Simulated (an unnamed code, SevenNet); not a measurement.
## How the lattice parameter c of TaN (P-62m, No. 189) moves with the method

No measured value is used here.

| level (code) | value (Å) |
|---|---|
| SevenNet-0 (SevenNet) | ? |
| LDA (unnamed code) | ? |
| PBE (unnamed code) | ? |
| PBEsol (unnamed code) | 2.895 |
| PBE-D3(BJ) (unnamed code) | 2.903 |
| PBE-D4 (unnamed code) | 2.907 |
| r²SCAN (unnamed code) | 2.908 |
| r²SCAN-D4 (unnamed code) | 2.903 |
| r²SCAN+rVV10 (unnamed code) | 2.903 |

### Question
What belongs in the gaps?

### Answer

- SevenNet-0 (SevenNet), value (Å): 2.928
- LDA (unnamed code), value (Å): 2.875
- PBE (unnamed code), value (Å): 2.921

Density-functional levels without +SOC have no spin–orbit coupling. The unnamed code's density-functional and Hartree–Fock values are scalar-relativistic unless marked +SOC, with PAW data made under PBE.

Machine-learned potentials (SevenNet-0) are trained on DFT data, which may include these solids.
